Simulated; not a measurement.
**A constructed model of the (111) surface of fcc Rh, a layer of Co in place of the third plane (bottom of the slab: a bare face, its two planes held)**

These are PBE (plane waves to 420 eV, PAW) values and carry that method's errors.

Slab: 6 atoms, 10.9 Å thick at the start with caps and adatoms (thin: gaps and levels are the slab's own); k 16x16x1, smearing 0.1 eV, dipole-corrected; 2 atoms held, the rest relaxed; symmetry of the start imposed; spin-polarised, ending with about 1.6 μB a cell; orders that need a larger cell were not tried, no spin-orbit, no U. In PBE it lies 0.19 eV a 1x1 cell over the lowest computed structure of the same composition (a layer of Co in place of the second plane).

```yaml
work_function_of_the_top_face: 5.17 eV
energy_released_by_relaxation: 0.021 eV
magnetic_moment_of_the_cell: 1.62 μB
cost: roughly 5 core-minutes
```
